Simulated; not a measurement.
**The (100) surface of monoclinic ZrO2 in its 1x1 cell (cut with top plane 2 Zr, bottom plane 2 Zr), relaxed from an ideal cut (the real face may reconstruct), outermost plane spacing 0.90 Å in the ideal cut (one of several cuts of this face), with 2 Zr a cell over the bulk's ratio (in the relaxation 4 O–Zr bonds broke; O ended outermost)**

The numbers are results of PBE (plane waves to 420 eV, PAW), not measurements.

Set-up: 32 atoms, O20Zr12, 12.5 Å thick at the start; mesh 5x5x1; 0.025 eV smearing; dipole correction on; all atoms relaxed; symmetry of the start imposed; no spin, no spin-orbit, no U.

ionisation potential (bulk valence edge below the top vacuum level): 6.23 eV
electron affinity (the ionisation potential less the bulk band gap): 2.58 eV
energy released by relaxation: 2.93 eV
cost: around 21 core-minutes (rough)
